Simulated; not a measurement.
Step 5 of a relaxation of a melt-quenched model of amorphous Si20O38 on rock-salt TiN (111). It is a model cell: composition and starting density were chosen by hand.

```yaml
crystal:
  lattice:
    - [9.00904, 0.00000, 0.00000]
    - [0.00000, 10.40274, 0.00000]
    - [0.00000, 0.00000, 18.67645]
  atoms:
    - { symbol: N, position: [0.15515, 0.07555, 0.02548] }
    - { symbol: N, position: [0.00355, 0.34941, 0.00722] }
    - { symbol: N, position: [0.16325, 0.58241, 0.02288] }
    - { symbol: N, position: [0.00812, 0.84560, 0.02695] }
    - { symbol: N, position: [0.52859, 0.07133, 0.01914] }
    - { symbol: N, position: [0.33895, 0.32597, 0.02364] }
    - { symbol: N, position: [0.52034, 0.57499, 0.01724] }
    - { symbol: N, position: [0.34053, 0.82897, 0.03115] }
    - { symbol: N, position: [0.83955, 0.06238, 0.01079] }
    - { symbol: N, position: [0.65844, 0.34509, 0.01622] }
    - { symbol: N, position: [0.85579, 0.58667, 0.02133] }
    - { symbol: N, position: [0.67656, 0.84213, 0.02416] }
    - { symbol: N, position: [0.00658, 0.00488, 0.15371] }
    - { symbol: N, position: [0.17293, 0.24801, 0.14766] }
    - { symbol: N, position: [0.00643, 0.49909, 0.14878] }
    - { symbol: N, position: [0.17559, 0.74856, 0.15095] }
    - { symbol: N, position: [0.34109, 0.99972, 0.14981] }
    - { symbol: N, position: [0.50546, 0.24413, 0.14738] }
    - { symbol: N, position: [0.33687, 0.50186, 0.14613] }
    - { symbol: N, position: [0.51047, 0.74392, 0.14619] }
    - { symbol: N, position: [0.67384, 0.00130, 0.15234] }
    - { symbol: N, position: [0.83782, 0.25030, 0.14712] }
    - { symbol: N, position: [0.67491, 0.49937, 0.14770] }
    - { symbol: N, position: [0.83812, 0.74881, 0.14965] }
    - { symbol: N, position: [0.17362, 0.41464, 0.28248] }
    - { symbol: N, position: [0.00625, 0.16721, 0.28330] }
    - { symbol: N, position: [0.17495, 0.91578, 0.28270] }
    - { symbol: N, position: [0.00928, 0.66441, 0.28167] }
    - { symbol: N, position: [0.50551, 0.41374, 0.27989] }
    - { symbol: N, position: [0.34180, 0.16457, 0.28248] }
    - { symbol: N, position: [0.50729, 0.91680, 0.28311] }
    - { symbol: N, position: [0.34096, 0.66262, 0.28135] }
    - { symbol: N, position: [0.84181, 0.41567, 0.28109] }
    - { symbol: N, position: [0.67202, 0.16550, 0.28383] }
    - { symbol: N, position: [0.83730, 0.92019, 0.28385] }
    - { symbol: N, position: [0.67237, 0.66314, 0.27899] }
    - { symbol: Ti, position: [0.00595, 0.17046, 0.08736] }
    - { symbol: Ti, position: [0.17971, 0.41091, 0.08371] }
    - { symbol: Ti, position: [0.00793, 0.68259, 0.08804] }
    - { symbol: Ti, position: [0.18570, 0.90807, 0.08603] }
    - { symbol: Ti, position: [0.33644, 0.15368, 0.07806] }
    - { symbol: Ti, position: [0.49925, 0.40830, 0.08748] }
    - { symbol: Ti, position: [0.34346, 0.65983, 0.06574] }
    - { symbol: Ti, position: [0.49883, 0.90857, 0.08533] }
    - { symbol: Ti, position: [0.66764, 0.17770, 0.07871] }
    - { symbol: Ti, position: [0.83115, 0.41928, 0.08439] }
    - { symbol: Ti, position: [0.68057, 0.67477, 0.07237] }
    - { symbol: Ti, position: [0.83970, 0.91675, 0.09544] }
    - { symbol: Ti, position: [0.17512, 0.08525, 0.21427] }
    - { symbol: Ti, position: [0.00295, 0.33540, 0.21584] }
    - { symbol: Ti, position: [0.17408, 0.58139, 0.21577] }
    - { symbol: Ti, position: [0.00436, 0.83551, 0.21778] }
    - { symbol: Ti, position: [0.51030, 0.08145, 0.21498] }
    - { symbol: Ti, position: [0.33921, 0.33188, 0.21353] }
    - { symbol: Ti, position: [0.50804, 0.58121, 0.21047] }
    - { symbol: Ti, position: [0.34107, 0.83131, 0.21492] }
    - { symbol: Ti, position: [0.83775, 0.08608, 0.21900] }
    - { symbol: Ti, position: [0.67652, 0.32733, 0.21478] }
    - { symbol: Ti, position: [0.84143, 0.58367, 0.21346] }
    - { symbol: Ti, position: [0.67582, 0.82876, 0.21653] }
    - { symbol: Ti, position: [0.00657, 0.99510, 0.35011] }
    - { symbol: Ti, position: [0.17364, 0.24940, 0.34849] }
    - { symbol: Ti, position: [0.01409, 0.49449, 0.34730] }
    - { symbol: Ti, position: [0.17275, 0.74706, 0.34913] }
    - { symbol: Ti, position: [0.33050, 0.99195, 0.34751] }
    - { symbol: Ti, position: [0.49722, 0.25291, 0.34026] }
    - { symbol: Ti, position: [0.33339, 0.49509, 0.34690] }
    - { symbol: Ti, position: [0.50129, 0.75028, 0.33827] }
    - { symbol: Ti, position: [0.67885, 0.00580, 0.34522] }
    - { symbol: Ti, position: [0.84648, 0.24380, 0.34781] }
    - { symbol: Ti, position: [0.67510, 0.49933, 0.33428] }
    - { symbol: Ti, position: [0.84744, 0.75101, 0.34043] }
    - { symbol: Si, position: [0.67671, 0.29979, 0.66268] }
    - { symbol: Si, position: [0.56980, 0.07561, 0.56335] }
    - { symbol: Si, position: [0.24467, 0.76384, 0.75956] }
    - { symbol: Si, position: [0.53907, 0.84290, 0.68385] }
    - { symbol: Si, position: [0.70676, 0.57196, 0.82093] }
    - { symbol: Si, position: [0.92677, 0.21102, 0.77544] }
    - { symbol: Si, position: [0.67327, 0.65459, 0.45189] }
    - { symbol: Si, position: [0.67227, 0.98665, 0.97700] }
    - { symbol: Si, position: [0.00973, 0.52301, 0.98024] }
    - { symbol: Si, position: [0.70940, 0.60257, 0.61938] }
    - { symbol: Si, position: [0.97529, 0.59033, 0.70482] }
    - { symbol: Si, position: [0.00940, 0.94498, 0.81868] }
    - { symbol: Si, position: [0.18710, 0.36098, 0.71032] }
    - { symbol: Si, position: [0.36390, 0.23538, 0.64135] }
    - { symbol: Si, position: [0.59035, 0.46256, 0.95642] }
    - { symbol: Si, position: [0.03402, 0.32547, 0.91337] }
    - { symbol: Si, position: [0.70462, 0.85732, 0.82830] }
    - { symbol: Si, position: [0.36620, 0.27107, 0.93354] }
    - { symbol: Si, position: [0.39570, 0.51993, 0.81717] }
    - { symbol: Si, position: [0.01241, 0.99173, 0.98263] }
    - { symbol: O, position: [0.00310, 0.33256, 0.40110] }
    - { symbol: O, position: [0.36382, 0.81726, 0.70119] }
    - { symbol: O, position: [0.92883, 0.05491, 0.76969] }
    - { symbol: O, position: [0.17693, 0.08229, 0.40004] }
    - { symbol: O, position: [0.91354, 0.25860, 0.85889] }
    - { symbol: O, position: [0.81757, 0.58513, 0.41077] }
    - { symbol: O, position: [0.03407, 0.00280, 0.89772] }
    - { symbol: O, position: [0.17394, 0.58177, 0.40065] }
    - { symbol: O, position: [0.67337, 0.80054, 0.41562] }
    - { symbol: O, position: [0.79308, 0.27456, 0.72766] }
    - { symbol: O, position: [0.60631, 0.69983, 0.66619] }
    - { symbol: O, position: [0.42862, 0.45220, 0.89825] }
    - { symbol: O, position: [0.83983, 0.08265, 0.40217] }
    - { symbol: O, position: [0.17175, 0.89132, 0.79613] }
    - { symbol: O, position: [0.88181, 0.63968, 0.63515] }
    - { symbol: O, position: [0.34759, 0.33185, 0.40081] }
    - { symbol: O, position: [0.55834, 0.94863, 0.62095] }
    - { symbol: O, position: [0.28001, 0.43086, 0.77466] }
    - { symbol: O, position: [0.65265, 0.71314, 0.84908] }
    - { symbol: O, position: [0.55939, 0.51661, 0.77856] }
    - { symbol: O, position: [0.00744, 0.82973, 0.40039] }
    - { symbol: O, position: [0.66823, 0.63758, 0.53670] }
    - { symbol: O, position: [0.71713, 0.48727, 0.89434] }
    - { symbol: O, position: [0.52983, 0.58444, 0.41032] }
    - { symbol: O, position: [0.06018, 0.45971, 0.67972] }
    - { symbol: O, position: [0.34197, 0.83128, 0.39896] }
    - { symbol: O, position: [0.62163, 0.90178, 0.75488] }
    - { symbol: O, position: [0.32614, 0.66655, 0.81688] }
    - { symbol: O, position: [0.03282, 0.48495, 0.89581] }
    - { symbol: O, position: [0.10467, 0.69247, 0.72215] }
    - { symbol: O, position: [0.85465, 0.56613, 0.77037] }
    - { symbol: O, position: [0.09121, 0.24385, 0.74495] }
    - { symbol: O, position: [0.50296, 0.29018, 0.69172] }
    - { symbol: O, position: [0.68558, 0.18761, 0.60206] }
    - { symbol: O, position: [0.68846, 0.44748, 0.63191] }
    - { symbol: O, position: [0.66860, 0.96426, 0.89003] }
    - { symbol: O, position: [0.19602, 0.26442, 0.89731] }
    - { symbol: O, position: [0.88387, 0.83328, 0.81946] }
```

Level of theory: PBE, scalar-relativistic without spin-orbit coupling (plane waves to 420 eV, PAW). Sampling: a 2×2×1 Γ-centred mesh; Fermi-Dirac width 0.1 eV; no spin polarisation.

### Question
What forces act on the atoms?

### Answer

```tsv
atom	Fx	Fy	Fz
N1	-0.04	-0.03	-0.01
N2	-0.01	-0.02	0.01
N3	-0.06	0.01	0.03
N4	0.00	0.05	-0.01
N5	0.05	-0.04	0.02
N6	-0.06	0.01	0.07
N7	0.01	-0.02	0.00
N8	-0.01	0.01	0.03
N9	-0.03	-0.03	-0.05
N10	0.04	-0.07	0.01
N11	0.01	-0.03	0.02
N12	0.00	0.03	0.03
N13	-0.03	-0.02	0.01
N14	-0.02	0.00	0.01
N15	-0.01	0.00	0.02
N16	0.02	0.00	0.00
N17	0.01	-0.02	0.04
N18	0.00	0.00	0.01
N19	0.00	-0.02	-0.03
N20	-0.04	0.00	0.00
N21	-0.01	0.02	0.04
N22	0.00	-0.02	0.01
N23	-0.02	-0.02	0.00
N24	0.00	0.03	0.01
N25	0.01	0.00	-0.03
N26	-0.01	0.00	0.01
N27	-0.01	0.02	-0.01
N28	-0.02	0.00	0.02
N29	0.02	0.02	-0.02
N30	0.00	-0.01	-0.02
N31	0.01	0.02	-0.01
N32	0.00	-0.01	0.00
N33	-0.01	0.01	0.00
N34	0.01	0.01	0.02
N35	0.01	-0.01	0.01
N36	0.02	0.02	0.02
Ti37	-0.01	0.07	-0.03
Ti38	0.05	-0.01	-0.04
Ti39	0.08	-0.06	0.01
Ti40	0.01	-0.01	0.00
Ti41	0.03	0.08	0.04
Ti42	0.05	0.02	0.09
Ti43	0.04	-0.02	0.12
Ti44	0.05	0.04	-0.02
Ti45	0.00	0.02	-0.04
Ti46	0.03	-0.02	-0.02
Ti47	-0.04	-0.05	0.01
Ti48	0.00	-0.03	-0.06
Ti49	0.01	-0.01	0.00
Ti50	0.03	0.00	-0.01
Ti51	0.03	0.00	-0.05
Ti52	0.03	0.00	0.01
Ti53	-0.05	0.03	0.00
Ti54	0.00	0.00	0.00
Ti55	-0.06	0.01	0.03
Ti56	0.01	0.01	-0.01
Ti57	0.02	0.00	-0.07
Ti58	-0.02	0.02	-0.07
Ti59	-0.01	-0.02	-0.03
Ti60	-0.02	0.01	-0.04
Ti61	-0.01	-0.03	0.00
Ti62	-0.04	-0.05	-0.02
Ti63	-0.03	0.00	0.04
Ti64	0.01	-0.04	-0.04
Ti65	-0.07	-0.01	0.03
Ti66	-0.03	-0.03	0.02
Ti67	-0.05	-0.01	0.05
Ti68	-0.02	0.04	0.00
Ti69	0.00	-0.08	-0.03
Ti70	0.07	-0.04	0.00
Ti71	-0.01	-0.13	-0.08
Ti72	0.03	0.07	-0.01
Si73	-0.29	0.02	0.20
Si74	-0.08	0.06	0.19
Si75	0.00	0.07	0.04
Si76	0.00	-0.03	0.27
Si77	-0.24	-0.13	-0.08
Si78	0.01	-0.04	-0.14
Si79	-0.08	-0.08	0.21
Si80	-0.03	0.02	-0.01
Si81	-0.11	-0.10	-0.03
Si82	-0.08	0.00	-0.05
Si83	-0.01	0.01	0.02
Si84	0.01	0.04	-0.03
Si85	-0.05	-0.10	0.05
Si86	0.16	0.10	0.10
Si87	-0.06	0.13	-0.19
Si88	-0.01	0.11	-0.02
Si89	-0.03	0.01	-0.07
Si90	0.04	-0.21	-0.10
Si91	0.30	-0.03	0.11
Si92	0.00	0.07	0.02
O93	-0.01	0.02	-0.01
O94	-0.14	-0.05	-0.04
O95	-0.03	-0.02	-0.03
O96	0.03	0.02	-0.02
O97	-0.05	0.04	0.14
O98	0.05	0.00	0.12
O99	-0.02	-0.02	0.14
O100	0.03	0.02	-0.02
O101	0.00	0.04	-0.01
O102	0.25	-0.13	0.23
O103	0.04	-0.10	-0.15
O104	0.01	0.23	0.08
O105	-0.02	0.06	-0.01
O106	-0.02	0.06	-0.04
O107	0.03	0.03	0.04
O108	0.06	0.01	-0.03
O109	0.10	0.22	-0.32
O110	-0.09	-0.07	-0.09
O111	0.02	-0.03	0.04
O112	0.06	0.12	-0.05
O113	-0.01	0.03	-0.02
O114	0.08	-0.01	-0.32
O115	0.09	-0.06	0.21
O116	-0.02	0.02	0.10
O117	0.02	-0.09	-0.07
O118	0.04	0.03	-0.01
O119	0.11	-0.03	0.11
O120	0.01	-0.04	0.07
O121	0.01	-0.03	-0.03
O122	-0.01	0.03	-0.05
O123	-0.07	0.01	0.02
O124	0.02	0.12	-0.05
O125	-0.23	-0.05	-0.17
O126	0.13	-0.28	-0.27
O127	0.09	0.21	-0.10
O128	0.03	0.06	0.06
O129	0.01	0.06	0.07
O130	-0.01	0.01	-0.06
```
(forces in eV/Å)
